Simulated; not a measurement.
Take ZrSiO4 (space group I4_1/amd, No. 141; a = 6.6163 Å, c = 5.9767 Å) as the base. Axes: x, y, z lie along a, b, c of the conventional cell.

Structures relaxed with PBEsol (PAW; 420 eV plane waves; no spin-orbit coupling).

Base:

Simulated powder pattern, Co Kα, λ = 1.79026 Å (kinematic, ideal powder, no thermal factors, no anomalous dispersion; the 10 strongest lines at most, above 2 %, up to 2θ = 90°):

```csv
2θ (°),I/Imax (%),hkl
23.29,43,(101)
31.40,100,(200)
41.64,57,(112)
45.00,13,(220)
51.27,20,(301)
55.97,13,(103)
61.36,14,(321)
62.97,54,(312)
65.53,15,(400)
80.70,18,(332)
```

It is then changed as follows: biaxial strain +1.11 %, plane normal [001], relaxed out of plane (Cartesian); in-plane vectors clamped, the third vector and the atoms free.

**Question.** Predict the new powder pattern.

**Answer.** 
Simulated powder pattern, Co Kα, λ = 1.79026 Å (kinematic, ideal powder, no thermal factors, no anomalous dispersion; the 10 strongest lines at most, above 2 %, up to 2θ = 90°):

```csv
2θ (°),d (Å),I/Imax (%),hkl
23.26,4.440,42,(101)
31.04,3.345,100,(200)
41.71,2.514,54,(112)
44.48,2.365,13,(220)
50.78,2.087,20,(301)
56.30,1.897,13,(103)
60.72,1.771,14,(321)
62.61,1.723,53,(312)
64.72,1.672,15,(400)
80.01,1.392,18,(332)
```

The indices refer to the base's conventional cell; one index is shown for lines that coincide.

No phonon test of stability was made.
